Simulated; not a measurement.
Band offset of MgTe/CdTe (001) on MgTe by the potential line-up, from a (001) superlattice of 9 double layers of MgTe and 11 of CdTe (both in the zinc blende type), in-plane lattice that of MgTe; the cell holds Mg9Te20Cd11 (MgTe held in this type, which need not be the stable form). Offsets are the edge of CdTe less that of MgTe.

Values marked by level come from PBE (plane waves to 420 eV, PAW); HSE06 (plane waves to 420 eV, PAW). Geometries and values that name no level are of the first. No spin–orbit coupling; with elements this heavy it can move edges by tenths of an eV. Its k-point mesh 5×5×1, Fermi–Dirac width 0.01 eV. HSE06 ran on meshes of its own (4×4×3); its edges and gaps are taken over the mesh and over extra points off it, mostly where PBE has its edges.

```
quantity (eV)                                          MgTe    CdTe
---------------------------------------------------  ------  ------
valence edge over the bulk's mean potential (HSE06)  -0.962  -0.540
conduction edge over the same (HSE06)                 2.208   0.882
```

In the superlattice the mean electrostatic potential energy in CdTe lies +0.243 eV against that in MgTe (PBE).

### Question
Work out the offsets and the type of alignment.

### Answer
Valence: -0.540 − (-0.962) + (+0.243) = +0.665 eV. Conduction: 0.882 − (2.208) + (+0.243) = -1.083 eV. The junction is type I (straddling).
